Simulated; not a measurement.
Registries of Sb2Te3 on Sb2Te3; energies are over the lowest registry tried, which need not be among these:

A. parallel, no shift; facing atoms over hollows or bridges
B. parallel, shifted by (1/3,2/3); facing Te atop Te
C. antiparallel, shifted by (1/3,2/3); facing atoms over hollows or bridges

Computed with PBE+D3(BJ) (plane waves to 420 eV, PAW). Scalar-relativistic, without spin–orbit coupling; with elements this heavy it can move edges by tenths of an eV. A dipole correction is on.

### Question
Order them by energy over the lowest registry, lowest first.

### Answer
C (1.8 meV/Å²), A (4.4 meV/Å²), B (13.9 meV/Å²)
